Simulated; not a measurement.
Input:

```yaml
crystal:
  lattice:
    - [0.02242, 2.73965, 2.73965]
    - [2.73965, 0.02242, 2.73965]
    - [2.73965, 2.73965, 0.02242]
  atoms:
    - { symbol: Si, position: [0.24951, 0.24951, 0.24951] }
    - { symbol: Si, position: [0.00049, 0.00049, 0.00049] }
```

These are r2SCAN with spin-orbit coupling, rigid bands (plane waves, PAW) values and carry that method's errors. Condition of this run: uniaxial stress along [111] of -2 GPa (compression positive) (the target of the relaxation). Geometry: cell and atoms relaxed with r2SCAN, then loaded as said.

Problem. Predict the conductivity mass of dilute holes at 300 K from the diagonal element σxx along a cube axis (n e² τ/σxx). Is it heavier along [111] or across it?

Solution. 0.33 mₑ from σxx. The off-diagonal elements are negative, so holes are heavier along [111] than across it.

Problem. What conductivity effective mass do dilute electrons have at 300 K, again from σxx?

Solution. 0.29 mₑ. Here the off-diagonal elements are positive, so electrons are lighter along [111] than across it.

Problem. And the band gap?

Solution. 0.73 eV at this level; semilocal functionals usually fall short of the measured gap.

Rigid bands, one relaxation time for all states, no polarons.
